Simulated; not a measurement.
```
CELL_PARAMETERS angstrom
      3.66906     0.00000     0.00000
      0.00000     3.85778     0.00000
      0.00000     0.00000     6.42789
ATOMIC_POSITIONS crystal
  Ta 0.50000 0.00000 0.50000
  Ta 0.00000 0.00000 0.00000
  O  0.50000 0.50000 0.50000
  O  0.00000 0.00000 0.67923
  O  0.00000 0.00000 0.32077
  O  0.00000 0.50000 0.00000
  O  0.50000 0.00000 0.00000
```

A single point on Ta2O5 with a change (pressure 0.3 GPa), its geometry relaxed with PBEsol.

Computed with PBEsol (PAW; 420 eV plane waves; spin-orbit coupling included). Settings: 9×9×5 k-points, 0.05 eV Fermi–Dirac smearing.

### Question
Predict the width of the top valence band.

### Answer
1.55 eV.

### Question
What is the computed electron mass?

### Answer
0.95 mₑ along a, 0.33 mₑ along b, 2.7 mₑ along c (at X).

### Question
Estimate the band gap.

### Answer
0.24 eV.

Single points use the geometry relaxed with PBEsol. Load acts through the strain it causes; cell and atoms are relaxed under it. Masses are band curvatures over ±0.01 Å⁻¹ around the edge. Whether these cells are dynamically stable was not tested. The cell was made from Ta$_{2}$O$_{5}$ (space group Pmmm, No. 47; a cell from a computed database, its experimental status unchecked) by this change: pressure 0.3 GPa. A zero or small gap of Ta2O5 under pressure 0.3 GPa can be the functional's error rather than a property of the material.
